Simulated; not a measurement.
## Worked energetics: beta-cristobalite SiO2(111) with single silanols

System: beta-cristobalite SiO2(111) with single silanols in a 10.3 x 10.3 Å surface cell, sampled on 1x1x1. Calculation: PBE-D3(BJ) (plane waves to 420 eV, PAW). The slab states were run without spin polarisation. Saddle heights at 0 K without zero-point terms (NEB or saddle search) between ends relaxed from single starting guesses; cell and mesh not converged. The saddle order is not shown.

Step: HF replaces an OH group, which becomes water, the proton passing through a water molecule, starting from HF adsorbed on the surface beside that water molecule.

Total energies of the cell in eV (only differences have meaning):

```
state               energy (eV)
------------------  -----------
start                -29937.618
top of the barrier   -29936.399
end                  -29937.831
```

### Question
Work out the barrier, the reaction energy, the back barrier, the rate at 473 K and the temperature at which it reaches one per second, for an assumed prefactor of 1e13 per second.

### Answer
Barrier = -29936.399 - (-29937.618) = 1.22 eV. Reaction energy = -29937.831 - (-29937.618) = -0.21 eV. Back barrier = -29936.399 - (-29937.831) = 1.43 eV.
With an assumed prefactor of 1e13 per second, the rate at 473 K (kT = 0.0408 eV) is 1e13 x exp(-1.22 / 0.0408) = about 10^0.0 per second, and it reaches one per second at T = 1.22 / (8.617e-5 x ln 1e13) = about 470 K. This rate is for a molecule that stays adsorbed, which desorption can pre-empt. A hydrogen atom moves in this step, so zero-point energy and tunnelling, left out here, usually make it faster, above all at low temperature.

The cristobalite slab is an idealised model of a hydroxylated silica surface, not a relaxed bulk phase. This adsorbed start lies 0.15 eV over the lowest one found with the same atoms.
